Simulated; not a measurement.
**Band offsets of partners grown on GaAs (110), zinc blende or diamond type**

Each partner is strained to GaAs; offsets are the partner's edge less that of GaAs.

Plane-wave PAW runs of the program at 420 eV without spin–orbit coupling: superlattices relaxed at PBE give the line-up of the potential, and HSE06 the edges of the strained bulks, on coarser meshes and at the points of PBE's edges. Conduction edges are the lowest valleys, and lattices are PBE's, which mostly lie over measured ones. Materials are held in the type named, stable or not, and perovskites are cubic and untilted by symmetry.

The rows are some of the partners computed. Left out are junctions whose potential tilts, (001) pairs without a common atom, and valence offsets over 3.5 eV, where the line-up is doubtful.

```csv
partner,valence offset (eV),conduction offset (eV),alignment
CdS,[?],[?],[?]
GaP,[?],[?],[?]
InP,-0.10,+0.13,straddling
MgSe,-1.62,+0.76,straddling
ZnS,-1.31,+0.19,straddling
ZnSe,[?],[?],[?]
```

### Question
Fill in the missing entries.

### Answer

- CdS, valence offset (eV): -1.22
- CdS, conduction offset (eV): -0.22
- CdS, alignment: staggered or broken
- GaP, valence offset (eV): -0.20
- GaP, conduction offset (eV): +0.36
- GaP, alignment: straddling
- ZnSe, valence offset (eV): -0.98
- ZnSe, conduction offset (eV): +0.26
- ZnSe, alignment: straddling
